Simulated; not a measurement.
# Zn(O,S): Zn$_{8}$OS$_{7}$

A 32-atom cell of Zn(O,S) started in the wurtzite structure, site fractions O 0.125, S 0.875, short-range order -0.05 in the first shell of the mixed sites (0 is random, a negative value favours unlike neighbours), space group Cm at the end.

The mixing enthalpy is taken against the end members in the wurtzite type (which need not be the stable form of ZnS), relaxed in the same cell and mesh.

The numbers are results of PBE (plane waves to 420 eV, PAW), not measurements. Spin–orbit coupling is left out; PBE gaps are too small against experiment. Its k-point mesh 4×4×2, Fermi–Dirac width 0.01 eV.

| Item | Value |
|---|---|
| volume per atom | 19.05 Å³ |
| S–Zn bonds | 2.349 Å on average, from 2.314 to 2.406 (56) |
| O–Zn bonds | 2.094 Å on average, from 2.063 to 2.146 (8) |
| mixing enthalpy per site of the mixed sublattice | 82 meV |
| departure of the mean lattice parameter from Vegard's line | under 0.15 %, inside the noise of the relaxations |
| PBE gap over the mesh and listed points off it | 1.21 eV |

```
CELL_PARAMETERS angstrom
      7.55150    -0.00344    -0.00255
     -3.77873     6.54496     0.00000
     -0.00418    -0.00241    12.34033
ATOMIC_POSITIONS crystal
  Zn 0.18201 0.36615 0.98846
  Zn 0.16769 0.33376 0.50431
  Zn 0.18201 0.81586 0.98846
  Zn 0.16769 0.83394 0.50431
  Zn 0.66923 0.33462 0.99613
  Zn 0.66540 0.33270 0.49685
  Zn 0.63538 0.81769 0.99410
  Zn 0.66392 0.83196 0.52834
  Zn 0.33039 0.16520 0.24327
  Zn 0.33663 0.16831 0.74955
  Zn 0.33529 0.66765 0.25659
  Zn 0.36080 0.68040 0.76390
  Zn 0.83438 0.16383 0.25067
  Zn 0.81654 0.13647 0.74397
  Zn 0.83438 0.67055 0.25067
  Zn 0.81654 0.68007 0.74397
  S  0.16798 0.34029 0.18122
  S  0.16890 0.33899 0.69397
  S  0.16798 0.82769 0.18122
  S  0.16890 0.82992 0.69397
  S  0.67011 0.33505 0.18698
  S  0.66900 0.33450 0.68532
  S  0.66197 0.83099 0.18364
  O  0.66255 0.83127 0.69553
  S  0.32973 0.16486 0.43405
  S  0.33214 0.16607 0.93810
  S  0.33986 0.66993 0.44551
  O  0.33906 0.66953 0.93319
  S  0.83092 0.15772 0.44283
  S  0.83084 0.16091 0.93306
  S  0.83092 0.67320 0.44283
  S  0.83084 0.66993 0.93306
```
